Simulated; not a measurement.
```
CELL_PARAMETERS angstrom
      6.52114     0.00000     0.00000
      0.00000     5.57361    -0.01586
      0.00000    -0.01450     5.19018
ATOMIC_POSITIONS crystal
  Al 0.00000 0.32670 0.99484
  La 0.50000 0.33342 0.99299
  Al 0.23651 0.83515 0.99104
  Al 0.76349 0.83515 0.99104
  Al 0.23796 0.15830 0.50543
  Al 0.76204 0.15830 0.50543
  Al 0.50000 0.68770 0.50532
  Al 0.00000 0.66172 0.49172
  N  0.00000 0.33237 0.36791
  N  0.50000 0.33406 0.46750
  N  0.24661 0.82946 0.36726
  N  0.75339 0.82946 0.36726
  N  0.20942 0.14231 0.86230
  N  0.79058 0.14231 0.86230
  N  0.50000 0.74329 0.86477
  N  0.00000 0.65031 0.87087
```

Methods: PBE (plane waves to 420 eV, PAW); HSE06 (plane waves to 420 eV, PAW). Geometries and values that name no level are of the first. Scalar-relativistic, without spin–orbit coupling; PBE gaps are too small against experiment. Its k-point mesh 3×4×4, Fermi–Dirac width 0.01 eV. HSE06 ran on meshes of its own (2×3×3); its edges and gaps are taken over the mesh and over extra points off it, mostly where PBE has its edges.

### Question
Give the composition and order of this alloy cell, and its volume, bond lengths and gap.

### Answer
A 16-atom cell of (Al,La)N started in the wurtzite structure, site fractions Al 0.875, La 0.125, short-range order -0.14 among the nearest mixed sites of the first mixed sublattice (0 is random, a negative value favours unlike neighbours), space group Pm at the end.
The volume per atom is 11.79 Å³. The Al–N bonds (within 1.22 times the sum of covalent radii) is 1.931 Å on average, from 1.840 to 1.980 (28). The La–N bonds (within 1.22 times the sum of covalent radii) comes out as 2.579 Å on average, from 2.275 to 3.352 (6), the check of the structure type is not passed: over a tenth of the atoms count other neighbours than the ideal type within 1.2 times their shortest bond (scaled by covalent radii), so no mixing enthalpy is given and the PBE gap over the mesh and listed points off it is 2.32 eV. The HSE06 gap (2×3×3 mesh) comes out as 3.54 eV.
